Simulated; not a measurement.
The reference is LiCl in the rock salt structure (space group Fm-3m, No. 225; a = 5.112 Å). Axes: x, y, z lie along the cube axes.

Level of theory: r2SCAN, PAW, cutoff 500 eV, no spin-orbit coupling.

Now apply this change: the cell is compressed by 2.49 % along z with no lateral relaxation; the atoms relax in the strained cell.

Problem. Predict the stress tensor and what it implies for the stiffness.

Solution. Stress of the strained cell less that of the base (GPa, compression positive):
```
   0.58    0.00    0.00
   0.00    0.58    0.00
   0.00    0.00    1.77
```

Then −Δσ_ii/ε with ε = -0.0249 gives secant stiffness values (nonlinear terms included at this strain): C33 ≈ 71 GPa, C13 ≈ 23 GPa and C23 ≈ 23 GPa.

Whether these cells are dynamically stable was not tested.
